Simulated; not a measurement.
# How the formation enthalpy of L1₀ (CuAu-type) FePd moves with the method

No measured value is used here. The enthalpy is counted from ferromagnetic bcc Fe and fcc Pd. Pd was run without spin polarisation, though meta-GGAs and hybrids can make it ferromagnetic, which would make the values at those levels somewhat less negative.

| level (code) | value (eV/atom) |
|---|---|
| LDA | 0.010 |
| PBE | -0.056 |
| PBEsol | -0.033 |
| r²SCAN | … |
| B3LYP (VWN-RPA form) | -0.290 |
| HSE06 | -0.357 |
| PBE0 | -0.369 |
| r²SCANh | … |

### Question
What belongs in the gaps?

### Answer

- r²SCAN, value (eV/atom): -0.124
- r²SCANh, value (eV/atom): -0.232

Spin-polarised runs: LDA (parallel moments), PBE (parallel moments), PBEsol (parallel moments), r²SCAN (parallel moments), B3LYP (VWN-RPA form) (parallel moments), HSE06 (parallel moments), PBE0 (parallel moments), r²SCANh (parallel moments). Each level is taken at its own relaxed cell. Cutoffs and k meshes differ between the levels. The program's density-functional and Hartree–Fock values are scalar-relativistic unless marked +SOC, with PAW data made under PBE.
